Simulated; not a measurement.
The starting structures come from a database of crystals and need not be the phases stable at ambient conditions.

 Where the default PAW files enter, the runs use the earlier of the program's two default sets.

Given:

```xyz
4
Lattice="3.9966 0.0000 0.0000 0.0000 6.5868 0.0000 1.9983 0.0000 3.4612" Properties=species:S:1:pos:R:3 pbc="T T T"
Be     3.9966     3.2906     2.3075
Be     1.9983     6.5839     1.1537
Te     3.9966     0.8262     2.3075
Te     1.9983     4.1196     1.1537
```

Space group of this cell: P6_3mc, wurtzite. The cell is taken as given.

Method: r2SCAN (plane waves, PAW).

The current runs along the normal of the first two printed vectors; no spin-orbit coupling. Scaled by the factor s: both lengths across the current (ions clamped). Meshes 10×6×10 and 8×6 across the current in all rows.

```
s     mean pressure (GPa)  slowest mid-gap decay constant κ (1/Å)
----  -------------------  --------------------------------------
0.98                  2.2                                       ?
1.00                 -0.4                                   0.201
1.02                 -2.5                                   0.192
```

**Question.** Take the slope of the slowest mid-gap decay constant κ against ln s from the two given rows, extrapolate to s = 0.98, and say what the run there gives.

**Answer.** Slope = (0.192 − 0.201) / ln 1.02 = -0.454 1/Å. The line gives 0.201 + (-0.454) × ln 0.98 = 0.210 1/Å. The run gives 0.198 1/Å, 0.012 1/Å under the line, 133 % of the predicted step.
